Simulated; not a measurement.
F on the 1x1 (0001) surface of TiB2 (cut with top plane 2 B), one in a 2x2 cell, energies for each (31.9 Å²). Energies are against ½ F2(g), without zero-point or thermal terms; each row is named by its start.

All values below come from PBE (plane waves to 420 eV, PAW).

Set-up: 45 atoms, 9.5 Å thick at the start under the adsorbate (thin: gaps and levels are the slab's own); mesh 5x5x1; 0.1 eV smearing; dipole correction on; 20 atoms held, the rest relaxed; each run with such symmetry as its start has; no spin, no spin-orbit, no U, no dispersion correction.

A negative adsorption energy means that the adsorbate is more stable on the surface than in its reference. Heights count from the host atoms within 0.3 Å of the top one.

```tsv
starting site	E_ads (eV)	height (Å)	nearest host atom (Å)	bonded to	Δ work function (eV)	lateral drift (Å)
top B	-3.25	1.63	B 1.40	B	0.37	0.0
over Ti at depth 1.5 Å (held over the centre of the B ring by symmetry, so not shown to be a minimum)	-0.69	1.65	B 2.42	none within bonding distance	0.93	0.0
hollow beside B	-3.25	1.63	B 1.40	B	0.37	0.9
```
